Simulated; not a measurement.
## BAs, response to strain

The reference is BAs in the zinc blende structure (space group F-43m, No. 216; a = 4.732 Å).

Strains are applied to the cell and any free atomic positions relax.

Computed with LDA, PAW, 420 eV (no spin-orbit coupling).

Candidates:
(a) isotropic strain +1.50 %
(b) isotropic strain −1.00 %
(c) isotropic strain −0.50 %
(d) isotropic strain +3.00 %

Notes on the quantities. energy relative to the base: free energy F.

**Question.** Order them by energy relative to the base, lowest first.

**Answer.** (c) isotropic strain −0.50 % (+1.4 meV/atom), (b) isotropic strain −1.00 % (+5.6 meV/atom), (a) isotropic strain +1.50 % (+12 meV/atom), (d) isotropic strain +3.00 % (+45 meV/atom)

Stability against distortions was not tested.
